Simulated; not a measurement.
Step 5 of the relaxation of Nb on the Li site + Li vacancy in ferroelectric LiNbO3, charge +3: positions (Å) and forces (eV/Å). The numbers are results of PBE, PAW (plane waves to 420 eV), not measurements. 2×2×2 Γ-centred k-points, no spin polarisation. The relaxation began from host sites, with small random moves.

```
119
Lattice="-5.1906 8.9903 0.0000 10.3811 0.0000 0.0000 0.0000 0.0000 -14.0147" Properties=species:S:1:pos:R:3:forces:R:3 pbc="T T T"
Nb    -0.0117     0.0068    -3.0011   -0.0095   -0.0441   -0.1458
Li    -0.0065     0.0048   -10.0731   -0.0120    0.0043    0.0192
Li     2.6068     1.5070   -12.3627    0.0025    0.0005   -0.0226
Li    -0.0101     3.0216    -0.7173    0.0124   -0.0151   -0.0147
Li     0.0012     2.9758    -7.8034    0.0150   -0.0284   -0.0201
Nb    -0.0009     0.0227    -7.0144    0.0093   -0.0607   -0.0570
Nb    -0.0054     0.0050   -13.9089    0.0145   -0.0163   -0.0275
Nb     2.7430     1.5573    -2.3757    0.0266   -0.0903    0.0394
Nb     2.5762     1.5111    -9.3234   -0.1324    0.0798   -0.0880
Nb     0.1601     3.0973    -4.7838    0.2260    0.0903   -0.0224
Nb    -0.0005     3.0122   -11.6344   -0.0594    0.0249   -0.0506
O      1.7594    -0.0130    -3.7366   -0.0527    0.0259    0.1031
O      3.2241     0.0398   -10.7700    0.0267   -0.0152    0.0155
O      1.5742     0.1841    -8.4538   -0.0022   -0.0244    0.0303
O      3.5976     0.1789    -1.4454   -0.0196   -0.0163   -0.0005
O      0.9130     1.1991    -1.5508   -0.0578   -0.0455   -0.0398
O      4.2452     1.2922    -8.4390    0.1212   -0.0537    0.1181
O     -0.6671     1.5463   -13.1249    0.0049   -0.0251    0.0173
O      0.5429     1.5747    -6.1484   -0.0402    0.0057    0.0535
O      1.0099     1.6782   -10.7738    0.0442   -0.0208    0.0527
O      4.2134     1.6492    -3.7290   -0.0205    0.0318    0.0195
O      1.6537     2.8146    -3.7093   -0.0875    0.0155   -0.0514
O      3.5310     2.7821   -10.7674    0.0064    0.0040    0.0067
O      1.9619     3.0584    -8.4281   -0.0250   -0.0869   -0.0302
O      3.2554     3.0280    -1.4058   -0.0124   -0.0263   -0.0133
O     -1.5827     3.1767    -6.0718   -0.1687    0.0594   -0.0818
O      1.5664     3.1562   -13.1282   -0.0058   -0.0084    0.0189
O     -0.9335     4.2882   -13.1115    0.0281   -0.0197    0.0335
O      0.9729     4.3076    -6.1038   -0.1305   -0.0802    0.1454
Li     5.1746    -0.0761    -3.0357    0.0133   -0.0372   -0.0077
Li     5.1847     0.0029   -10.0748   -0.0059   -0.0060   -0.0350
Li     7.7725     1.4921    -5.4936    0.0430    0.0494   -0.0082
Li     7.7587     1.5089   -12.3720    0.0023   -0.0050   -0.0262
Li     5.1772     2.9870    -0.5796    0.0104    0.0115    0.0404
Li     5.2001     3.0065    -7.7800   -0.0090    0.0100   -0.0483
Nb     5.1171     0.0330    -7.0426   -0.3013    0.1460   -0.1681
Nb     5.1748    -0.0215   -13.9617    0.0145   -0.0293   -0.0127
Nb     7.6477     1.6082    -2.3692   -0.0301    0.0728    0.0337
Nb     7.7791     1.4749    -9.3417    0.0055   -0.1039   -0.0508
Nb     5.1501     2.9689    -4.7367   -0.0765   -0.0461   -0.1658
Nb     5.1853     3.0009   -11.6395    0.0064    0.0114    0.0234
O      7.1358     0.0574    -3.8007    0.0450   -0.0360    0.0212
O      8.4187     0.0458   -10.7937   -0.0017    0.0320    0.0363
O      6.7599     0.1771    -8.4392    0.0782    0.0115   -0.0135
O      8.8516     0.1977    -1.5659    0.0960   -0.0347   -0.0468
O      6.1143     1.3148    -1.4117    0.0224   -0.0261   -0.0384
O      9.4353     1.2716    -8.4761   -0.0159    0.0235   -0.0042
O      4.5490     1.5266   -13.1033   -0.0064    0.0180   -0.0140
O      5.7960     1.5381    -6.0945    0.0490    0.0004    0.0487
O      6.2005     1.6696   -10.7766   -0.0126    0.0159    0.0035
O      9.4924     1.5320    -3.7781   -0.0060   -0.0134    0.0742
O      6.8597     2.7769    -3.8084    0.0427   -0.0414    0.0849
O      8.7260     2.7869   -10.7819    0.0141    0.0300    0.0212
O      7.1492     3.0313    -8.4367   -0.0117    0.1005    0.0852
O      8.4193     3.0392    -1.4639    0.0129   -0.0133    0.0025
O      3.7013     3.2708    -6.1284    0.0179   -0.0884    0.0838
O      6.7717     3.1816   -13.1090   -0.0160   -0.0356   -0.0076
O      4.2312     4.2759   -13.1075    0.0210    0.0051   -0.0021
O      6.1633     4.2563    -6.0894   -0.0123    0.0575    0.0281
Li    -2.5449     4.5159    -3.0874    0.0552    0.0072   -0.0484
Li    -2.5981     4.4865   -10.0654   -0.0064    0.0026   -0.0270
Li    -0.0074     5.9971    -5.4092   -0.0291   -0.0229   -0.0149
Li    -0.0048     5.9944   -12.3724    0.0053    0.0022   -0.0026
Li    -2.5711     7.4757    -0.7025   -0.0300    0.0139   -0.0285
Li    -2.6094     7.5044    -7.7931   -0.0367   -0.0289   -0.0326
Nb    -2.5961     4.4318    -7.0297    0.0521   -0.2968   -0.0423
Nb    -2.5814     4.5032   -13.9595    0.0149    0.0067   -0.0217
Nb    -0.0164     5.9846    -2.3121   -0.0010   -0.0332    0.0097
Nb     0.0056     5.9954    -9.3118   -0.0111   -0.0290   -0.0297
Nb    -2.5666     7.3758    -4.7865    0.0707   -0.1045    0.0216
Nb    -2.5859     7.4826   -11.6346    0.0805    0.0138   -0.0557
O     -0.6142     4.5097    -3.7985   -0.0438    0.0466    0.0157
O      0.6460     4.5428   -10.7672    0.0046    0.0093    0.0256
O     -0.9943     4.6616    -8.4253    0.0096    0.0210    0.0134
O      1.0169     4.6799    -1.4408    0.0276   -0.0319   -0.0095
O     -1.6731     5.7582    -1.4555   -0.0214   -0.0029   -0.0056
O      1.6633     5.8082    -8.4380   -0.0015   -0.0210    0.0575
O     -3.2487     6.0452   -13.1326    0.0057    0.0145    0.0149
O     -1.9561     6.0028    -6.0859    0.0160    0.1595    0.0916
O     -1.5860     6.1598   -10.7656   -0.0203   -0.0062    0.0143
O      1.5857     6.2045    -3.7900   -0.0031   -0.0381    0.0190
O     -0.9898     7.2791    -3.7777    0.0204    0.0014   -0.0128
O      0.9304     7.2772   -10.7765   -0.0038    0.0155    0.0134
O     -0.6532     7.5397    -8.4517    0.0096    0.0046    0.0484
O      0.6116     7.5397    -1.4587    0.0225    0.0603    0.0191
O     -4.1863     7.6713    -6.1185   -0.0670    0.0439   -0.0175
O     -1.0234     7.6453   -13.1096   -0.0330   -0.0034    0.0423
O     -3.5318     8.7868   -13.1236   -0.0308    0.0207    0.0127
O     -1.6452     8.6836    -6.1265    0.1058    0.0415   -0.0211
Li     2.5492     4.5422    -3.0290   -0.0391    0.0505   -0.0068
Li     2.6008     4.5082   -10.0760    0.0240   -0.0006   -0.0404
Li     5.2172     5.9784    -5.4812   -0.0326    0.0159   -0.0235
Li     5.1888     5.9786   -12.3799   -0.0179   -0.0050   -0.0109
Li     2.5590     7.4653    -0.7120    0.0127    0.0295   -0.0255
Li     2.6086     7.5126    -7.7940    0.0073    0.0445   -0.0416
Nb     2.6654     4.5171    -7.0506    0.1892    0.2264   -0.1476
Nb     2.5706     4.5001   -13.9589   -0.0182    0.0502   -0.0054
Nb     5.1702     5.8309    -2.3586   -0.0270   -0.0365   -0.0148
Nb     5.2079     6.0168    -9.3392    0.1882    0.0872   -0.0712
Nb     2.4461     7.5300    -4.7936   -0.2465    0.0110   -0.0686
Nb     2.5765     7.4889   -11.6474    0.0200   -0.0468   -0.0156
O      4.5341     4.5472    -3.8014    0.0413    0.0423    0.0917
O      5.8316     4.5398   -10.7758    0.0016   -0.0270   -0.0015
O      4.1744     4.6808    -8.4575   -0.0894   -0.0868    0.1088
O      6.1795     4.6249    -1.4240   -0.0102    0.0379    0.0042
O      3.5329     5.7616    -1.4687   -0.0141   -0.0070    0.0081
O      6.8449     5.7740    -8.4282   -0.0986    0.0656   -0.0715
O      1.9369     6.0423   -13.1149    0.0091   -0.0016    0.0112
O      3.2404     6.0553    -6.0951    0.0292   -0.1108   -0.0293
O      3.6076     6.1777   -10.7870   -0.0438   -0.0085   -0.0050
O      6.7466     6.1563    -3.8048    0.0018    0.0561    0.0204
O      4.2943     7.4573    -3.7755    0.0793    0.0094    0.0845
O      6.1275     7.2814   -10.7877   -0.0650   -0.0405    0.0726
O      4.5515     7.5349    -8.4651   -0.0305    0.0188    0.0372
O      5.7649     7.5635    -1.5533   -0.0333    0.0923   -0.0658
O      0.9876     7.6673    -6.1195    0.1881   -0.1071    0.1834
O      4.1699     7.6461   -13.1408    0.0362    0.0226    0.0134
O      1.6558     8.7699   -13.1375    0.0071   -0.0003    0.0077
O      3.5140     8.7773    -6.1421    0.0778    0.0089    0.0057
```

The cell's energy here lies 0.099 eV above the relaxed end, reached after 13 steps.
